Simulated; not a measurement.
The parent structure is RbBr in the rock salt structure (space group Fm-3m, No. 225; a = 6.843 Å). Axes: x, y, z lie along the cube axes.

Level of theory: Kohn–Sham DFT with the PBEsol functional, run with PAW and 420 eV plane waves, without spin-orbit coupling.

Strains are applied to the cell and any free atomic positions relax; under biaxial strain the out-of-plane vector relaxes too.

One change was made to it. Results:

The shortest interatomic distance increases by 0.004 Å to 3.426 Å; the valley order (the lowest conduction-band minima on the path, energy above the VBM, named in the base's zone) goes from Γ 4.22 eV; X along ⟨100⟩ 5.50 eV to Γ 4.21 eV; X along [001] 5.49 eV.

Question: What was done to the base?
(A) biaxial strain −1.67 %, plane normal [111], relaxed out of plane
(B) biaxial strain +0.42 %, plane normal [111], relaxed out of plane
(C) biaxial strain +2.50 %, plane normal [111], relaxed out of plane
(D) biaxial strain −2.50 %, plane normal [111], relaxed out of plane

Answer: B, biaxial strain +0.42 %, plane normal [111], relaxed out of plane. For comparison, the valley order in the other runs: biaxial strain +2.50 %, plane normal [111], relaxed out of plane gives Γ 4.12 eV; X along [001] 5.46 eV; biaxial strain −2.50 %, plane normal [111], relaxed out of plane gives Γ 4.23 eV; X along [010] 5.43 eV; biaxial strain −1.67 %, plane normal [111], relaxed out of plane gives Γ 4.23 eV; X along [010] 5.45 eV.

The levels and masses belong to the bands next to the band gap. No phonon test of stability was made.
